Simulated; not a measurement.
An input (PBEsol, PAW, 420 eV (without spin-orbit coupling)):

Input:
```yaml
crystal:
  lattice:
    - [3.7200645166, 0, 0]
    - [0, 3.7200645166, 0]
    - [0, 0, 3.7200645166]
  atoms:
    - { symbol: Zn, position: [0, 0, 0] }
    - { symbol: Ni, position: [0, 0.5, 0.5] }
    - { symbol: Ni, position: [0.5, 0, 0.5] }
    - { symbol: Ni, position: [0.5, 0.5, 0] }
    - { symbol: C, position: [0.5, 0.5, 0.5] }
basis: { ecutwfc: 420, ecutrho_ratio: 4, xc_grid: 2, fft_grid_basis: typed }
kpoints: { mp_grid: { grid: [13, 13, 13] } }
hamiltonian:
  xc: pbesol
  dispersion: none
  pseudopotentials: { kind: paw }
scf: { occupations: { method: fermi_dirac, width: 0.05 }, convergence: { dr2_threshold: 0.0000000005 } }
output: { forces: true, stress: true }
checkpoint: { write: state.ck, write_every: 1000 }
```

Problem. Which symmetry and how many k-points will the program report, and about how many plane waves at Γ?

Solution. Space group Pm-3m (ITA 221) with 48 operations, k-points 84 of 2197, and 1021 plane waves at Γ.

No phonon test of stability was made. Starting moments died away, wholly or in part, for ↑↓↑↓↑↓ start, q = (0, 0, 1/2), 10 atoms; another magnetic solution may exist. The final runs are not spin-polarised. The cell was made from ZnNi$_{3}$C in the anti-perovskite structure (space group Pm-3m, No. 221; non-magnetic; a cell from a computed database, its experimental status unchecked) by this change: ↑↓↑↓↑↓ start, q = (0, 0, 1/2), 10 atoms.
